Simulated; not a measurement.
Take PbTiO$_{3}$ (space group P4mm, No. 99) as the base.

Space group P4mm (No. 99); a = b = 3.8419 Å, c = 4.4871 Å, α = β = γ = 90.00°

```json
[
 {"atom": "Ti", "site": "1b", "symmetry": "4mm", "x": "0.5000", "y": "0.5000", "z": "0.4751"},
 {"atom": "Pb", "site": "1a", "symmetry": "4mm", "x": "0.0000", "y": "0.0000", "z": "0.0236"},
 {"atom": "O", "site": "1b", "symmetry": "4mm", "x": "0.5000", "y": "0.5000", "z": "0.8631"},
 {"atom": "O", "site": "2c", "symmetry": "2mm.", "x": "0.0000", "y": "0.5000", "z": "0.3721"}
]
```

The values are results of r2SCAN, PAW, 500 eV (spin-orbit coupling left out), not measurements.

For the base:

- Gap character = indirect, X → Z
- Band gap = 2.15 eV

It is then changed as follows: cell and atoms relaxed at a pressure of 30 GPa.

### Question
What does the calculation give for the gap character after the change?

### Answer
The gap character remains indirect, X → Z.

### Question
What does the calculation give for the band gap after the change?

### Answer
The band gap falls by 0.45 eV, from 2.15 eV to 1.70 eV.

With Pb present, leaving out spin-orbit coupling can change the band edges. Load acts through the strain it causes; cell and atoms are relaxed under it. No phonon test of stability was made. Competing high-pressure phases were not computed. The final runs are not spin-polarised.
